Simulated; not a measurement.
Take MoSe₂ in the 2H-MoS2 type structure (space group P6_3/mmc, No. 194; a = 3.2770 Å, c = 12.7310 Å; layered, stacked along the Cartesian z axis) as the base.

(Cell as relaxed with PBE-D3(BJ).)

Levels (PAW, earlier PAW set): PBE-D3(BJ) (420 eV, no spin-orbit coupling); r2SCAN+rVV10 (500 eV, no SOC).

Each level relaxes its own structure.

```
base                 PBE-D3(BJ)  r2SCAN+rVV10
-------------------  ----------  ------------
volume per atom        19.73 Å³      20.64 Å³
lattice parameter a     3.277 Å       3.305 Å
band gap                0.74 eV       0.98 eV
```

The change: the cell is scaled by 0.9729 in all directions, atoms relaxed at fixed cell.

```tsv
quantity	PBE-D3(BJ)	r2SCAN+rVV10
mean gap deformation potential ΔEg/Δln V	+2.0 eV	+1.4 eV
shift of the gap caused by the change	-0.17 eV	-0.12 eV
gap character	indirect, Γ → K–Γ (47 % along)	indirect, Γ → k = (0.182, 0.182, 0) in the run's primitive reciprocal basis
valence-band top at Γ (three highest levels, from the VBM)	0.00, -0.52, -1.27 eV	0.00, -0.85, -1.35 eV
```

PBE-D3(BJ)'s mean gap deformation potential ΔEg/Δln V lies 0.6 eV above r2SCAN+rVV10's; PBE-D3(BJ)'s shift of the gap caused by the change lies 0.05 eV below r2SCAN+rVV10's; they disagree on the gap character. Neither level is exact; r2SCAN+rVV10 is the comparison here, not a measurement.

The cells carry an imposed strain or load. Stability against distortions was not tested.
